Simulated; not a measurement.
# SiO2: point defects

Take a 9-atom supercell of SiO2 (space group P3_121, No. 152; a = 4.9213 Å, c = 5.4171 Å) at its relaxed geometry as the base.

One neutral defect a cell, atoms relaxed at fixed cell.

All numbers come from r2SCAN, no spin-orbit coupling.

```json
[
 {"change": "perfect supercell", "pressure": "0.0 GPa", "largest displacement of a host atom from its site in the perfect cell": "–"},
 {"change": "Si interstitial (started 2.10 Å from the nearest host atom)", "pressure": "___", "largest displacement of a host atom from its site in the perfect cell": "___"},
 {"change": "H on a Si site, symmetric start", "pressure": "-1.3 GPa", "largest displacement of a host atom from its site in the perfect cell": "0.77 Å"},
 {"change": "P on a Si site, symmetric start", "pressure": "-2.9 GPa", "largest displacement of a host atom from its site in the perfect cell": "0.68 Å"},
 {"change": "H interstitial (started 2.10 Å from the nearest host atom)", "pressure": "2.9 GPa", "largest displacement of a host atom from its site in the perfect cell": "0.07 Å"},
 {"change": "Si on a O site (antisite), symmetric start", "pressure": "11.3 GPa", "largest displacement of a host atom from its site in the perfect cell": "0.41 Å"}
]
```

Problem. What belongs in the blanks?

Solution. 
- Si interstitial (started 2.10 Å from the nearest host atom), pressure: 8.6 GPa
- Si interstitial (started 2.10 Å from the nearest host atom), largest displacement of a host atom from its site in the perfect cell: 0.73 Å

The magnetic state is the one reached from the starting moments; the real material's order can differ, and small cells can't hold many antiferromagnetic ones. The cell is small, so the values are those of an ordered compound at a high defect concentration; dilute-limit values will differ. Defects with a symmetric start kept the site's symmetry and may sit on a saddle; the others started slightly shaken. Seeded moments were not kept for Si interstitial (started 2.10 Å from the nearest host atom).
